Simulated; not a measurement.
Start of a relaxation of (Hf,Ta)O(O,N) alloy cell HfTa7N7O9 (baddeleyite start), prepared with a machine-learned potential:

```yaml
crystal:
  lattice:
    - [4.16390, 5.09308, 5.18446]
    - [-4.16463, 5.09227, -5.18307]
    - [-5.90554, 5.09380, 5.18241]
  atoms:
    - { symbol: Ta, position: [0.37393, 0.36825, 0.70994] }
    - { symbol: Ta, position: [0.37727, 0.87736, 0.21039] }
    - { symbol: Hf, position: [0.86804, 0.37528, 0.21328] }
    - { symbol: Ta, position: [0.87591, 0.87303, 0.71475] }
    - { symbol: Ta, position: [0.63396, 0.63143, 0.29202] }
    - { symbol: Ta, position: [0.62229, 0.12423, 0.79352] }
    - { symbol: Ta, position: [0.11960, 0.62420, 0.78671] }
    - { symbol: Ta, position: [0.12929, 0.13748, 0.28267] }
    - { symbol: Ta, position: [0.83208, 0.58242, 0.54342] }
    - { symbol: Ta, position: [0.83426, 0.08891, 0.03910] }
    - { symbol: Ta, position: [0.33001, 0.58534, 0.02963] }
    - { symbol: Ta, position: [0.32906, 0.08388, 0.54136] }
    - { symbol: Ta, position: [0.16143, 0.40951, 0.46200] }
    - { symbol: Ta, position: [0.16993, 0.91230, 0.96168] }
    - { symbol: Hf, position: [0.66432, 0.41855, 0.96295] }
    - { symbol: Ta, position: [0.66003, 0.91656, 0.46201] }
    - { symbol: N, position: [0.59813, 0.38097, 0.75548] }
    - { symbol: N, position: [0.59415, 0.88280, 0.26448] }
    - { symbol: N, position: [0.10900, 0.39666, 0.26009] }
    - { symbol: N, position: [0.09377, 0.88891, 0.76437] }
    - { symbol: O, position: [0.40883, 0.61556, 0.24040] }
    - { symbol: N, position: [0.40223, 0.10701, 0.74011] }
    - { symbol: N, position: [0.91104, 0.62777, 0.72500] }
    - { symbol: N, position: [0.90168, 0.10903, 0.24440] }
    - { symbol: N, position: [0.39436, 0.35655, 0.48928] }
    - { symbol: N, position: [0.39795, 0.85265, 0.99339] }
    - { symbol: N, position: [0.90345, 0.35782, 0.97849] }
    - { symbol: O, position: [0.89957, 0.85859, 0.48616] }
    - { symbol: N, position: [0.60580, 0.64563, 0.51506] }
    - { symbol: N, position: [0.59747, 0.13114, 0.01473] }
    - { symbol: N, position: [0.10937, 0.64617, 0.00255] }
    - { symbol: N, position: [0.09588, 0.13847, 0.51061] }
    - { symbol: O, position: [0.20412, 0.49827, 0.63473] }
    - { symbol: O, position: [0.19708, 0.99260, 0.14101] }
    - { symbol: O, position: [0.69258, 0.49638, 0.14737] }
    - { symbol: O, position: [0.70214, 0.99325, 0.63644] }
    - { symbol: O, position: [0.80086, 0.50978, 0.36707] }
    - { symbol: O, position: [0.80687, 0.00513, 0.86068] }
    - { symbol: O, position: [0.30634, 0.50645, 0.85644] }
    - { symbol: O, position: [0.29520, 0.00430, 0.36136] }
    - { symbol: O, position: [0.88516, 0.83660, 0.11481] }
    - { symbol: O, position: [0.88742, 0.33679, 0.61232] }
    - { symbol: O, position: [0.37934, 0.83567, 0.60932] }
    - { symbol: O, position: [0.37674, 0.33614, 0.10871] }
    - { symbol: O, position: [0.11861, 0.16252, 0.88955] }
    - { symbol: O, position: [0.11970, 0.66045, 0.38690] }
    - { symbol: O, position: [0.60569, 0.15268, 0.39447] }
    - { symbol: O, position: [0.61805, 0.66854, 0.88880] }
```

Level of theory: PBE (plane waves to 420 eV, PAW). Spin–orbit coupling is left out; the runs are not spin-polarised. Its k-point mesh 3×3×3, Fermi–Dirac width 0.01 eV.

Held fixed: nothing of the cell; free forces relaxed under 0.03 eV/Å.

Problem. What does it relax into, and how much energy is released?

Solution. The energy falls by 0.261 eV, and the end has space group P1.

```yaml
crystal:
  lattice:
    - [4.14566, 5.08504, 5.15651]
    - [-4.14867, 5.08399, -5.15306]
    - [-5.91111, 5.08801, 5.17751]
  atoms:
    - { symbol: Ta, position: [0.37289, 0.36691, 0.70997] }
    - { symbol: Ta, position: [0.37560, 0.87499, 0.21160] }
    - { symbol: Hf, position: [0.87175, 0.37239, 0.21211] }
    - { symbol: Ta, position: [0.87384, 0.87107, 0.71638] }
    - { symbol: Ta, position: [0.63502, 0.63118, 0.29104] }
    - { symbol: Ta, position: [0.62321, 0.12504, 0.79318] }
    - { symbol: Ta, position: [0.12079, 0.62711, 0.78901] }
    - { symbol: Ta, position: [0.13005, 0.13898, 0.28278] }
    - { symbol: Ta, position: [0.83069, 0.58068, 0.54423] }
    - { symbol: Ta, position: [0.83154, 0.08831, 0.04043] }
    - { symbol: Ta, position: [0.33007, 0.58475, 0.03012] }
    - { symbol: Ta, position: [0.32725, 0.08299, 0.54154] }
    - { symbol: Ta, position: [0.16422, 0.41009, 0.46347] }
    - { symbol: Ta, position: [0.17028, 0.91391, 0.96240] }
    - { symbol: Hf, position: [0.66830, 0.41659, 0.96137] }
    - { symbol: Ta, position: [0.66164, 0.91670, 0.46258] }
    - { symbol: N, position: [0.59661, 0.37731, 0.75946] }
    - { symbol: N, position: [0.58990, 0.87627, 0.27056] }
    - { symbol: N, position: [0.10748, 0.39021, 0.26444] }
    - { symbol: N, position: [0.09054, 0.88386, 0.77094] }
    - { symbol: O, position: [0.40876, 0.61739, 0.23429] }
    - { symbol: N, position: [0.40355, 0.11234, 0.73505] }
    - { symbol: N, position: [0.91391, 0.62914, 0.72101] }
    - { symbol: N, position: [0.90261, 0.10824, 0.24012] }
    - { symbol: N, position: [0.39730, 0.36083, 0.48313] }
    - { symbol: N, position: [0.39900, 0.85757, 0.98842] }
    - { symbol: N, position: [0.90734, 0.36071, 0.97405] }
    - { symbol: O, position: [0.89897, 0.86182, 0.48513] }
    - { symbol: N, position: [0.60637, 0.64297, 0.51960] }
    - { symbol: N, position: [0.59716, 0.12908, 0.01994] }
    - { symbol: N, position: [0.10860, 0.64415, 0.00835] }
    - { symbol: N, position: [0.09546, 0.13550, 0.51682] }
    - { symbol: O, position: [0.19785, 0.49094, 0.63917] }
    - { symbol: O, position: [0.19289, 0.98925, 0.14346] }
    - { symbol: O, position: [0.69013, 0.49494, 0.14841] }
    - { symbol: O, position: [0.69619, 0.98955, 0.64024] }
    - { symbol: O, position: [0.80812, 0.51716, 0.36072] }
    - { symbol: O, position: [0.80873, 0.01004, 0.85817] }
    - { symbol: O, position: [0.30927, 0.51206, 0.85306] }
    - { symbol: O, position: [0.30144, 0.01276, 0.35620] }
    - { symbol: O, position: [0.88351, 0.83778, 0.10971] }
    - { symbol: O, position: [0.88421, 0.33484, 0.60934] }
    - { symbol: O, position: [0.37642, 0.83492, 0.60634] }
    - { symbol: O, position: [0.37532, 0.33604, 0.10184] }
    - { symbol: O, position: [0.11957, 0.16438, 0.89177] }
    - { symbol: O, position: [0.12172, 0.66179, 0.39071] }
    - { symbol: O, position: [0.60601, 0.15390, 0.39760] }
    - { symbol: O, position: [0.61792, 0.67059, 0.88970] }
```
